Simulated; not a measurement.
The parent structure is SnSe₂ in the CdI2 type structure (space group P-3m1, No. 164; a = 3.826 Å, c = 6.231 Å; layered, stacked along the Cartesian z axis).

All numbers come from r2SCAN+rVV10 (PAW, no spin-orbit coupling).

Base values:

The band gap is 0.94 eV and the pressure is 0.00 GPa. The gap character is indirect, K–Γ (71 % along) → k = (0, -1/2, 1/3) in the run's primitive reciprocal basis.

Modification: the cell is scaled by 1.0502 in all directions; the atoms relax in the strained cell.

Question: How does this affect the valence-band top at Γ?

Answer: The valence-band top at Γ (three highest levels, from the VBM) is 0.00, -0.48, -0.48 eV.

Question: Estimate the effect on the band gap.

Answer: The band gap decreases by 0.10 eV (0.94 eV → 0.84 eV).

Question: Estimate the effect on the electron mass.

Answer: The electron mass comes out as 0.16 mₑ along c, 0.12 mₑ across (at Γ).

Question: What happens to the pressure?

Answer: The pressure (mean of the normal stresses, compression positive) goes from zero to -4.15 GPa.

Question: What happens to the largest internal atomic displacement?

Answer: The largest internal atomic displacement comes out as 0.133 Å.

Both band edges now lie at Γ.

The gap character thus changes from indirect, K–Γ (71 % along) → k = (0, -1/2, 1/3) in the run's primitive reciprocal basis to direct at Γ.

Masses are band curvatures over ±0.01 Å⁻¹ around the edge. Stability against distortions was not tested.
